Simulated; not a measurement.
Base system: HfN in the rock salt structure (space group Fm-3m, No. 225; a = 4.5483 Å; relaxed with 0.1 eV smearing). Axes: x, y, z lie along the cube axes.

The values are results of PBE/PAW, no SOC, earlier PAW set, not measurements.

A first run, uniaxial strain ε_zz = −1.02 %, gives secant values C11 ≈ 610 GPa and C12 ≈ 110 GPa from its stress. A second run applies isotropic strain −1.18 %.

**Question.** What does linear elasticity predict for the bulk modulus −ΔP/(ΔV/V₀) in the second run, and what does the run give?

**Answer.** Linear elasticity: (C11 + 2 C12)/3 = 280 GPa. The run gives 290 GPa; any difference comes from nonlinear terms at these strains and numerical noise.

Stability against distortions was not tested. The final runs are not spin-polarised.
